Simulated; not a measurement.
# How far PBE and r2SCAN part for Cu3Au, biaxial strain +0.54 %, plane normal [001], relaxed out of plane

The reference is Cu₃Au in the Cu3Au type structure (space group Pm-3m, No. 221; a = 3.781 Å; relaxed with 0.1 eV smearing). Axes: x, y, z lie along the cube axes.

(Cell as relaxed with PBE.)

Levels (PAW): PBE (420 eV, no SOC); r2SCAN (500 eV, without spin-orbit coupling).

Each level relaxes its own structure.

```tsv
base	PBE	r2SCAN
volume per atom	13.51 Å³	13.02 Å³
lattice parameter a	3.781 Å	3.735 Å
band gap	zero	zero
```

Now apply this change: tensile biaxial strain of 0.54 % in the plane normal to [001], as in epitaxy on a mismatched substrate; the out-of-plane cell vector and the atoms relax.

```tsv
quantity	PBE	r2SCAN
energy relative to the base (free energy F)	+0.3 meV/atom	+0.3 meV/atom
mean in-plane stress (compression positive)	-0.7 GPa	-0.8 GPa
volume per atom	13.56 Å³	13.06 Å³
```

PBE's volume per atom lies 0.492 Å³ above r2SCAN's (3.8 %); the two agree on the energy relative to the base. Neither level is exact; r2SCAN is the comparison here, not a measurement.

No phonon test of stability was made. The final runs are not spin-polarised.
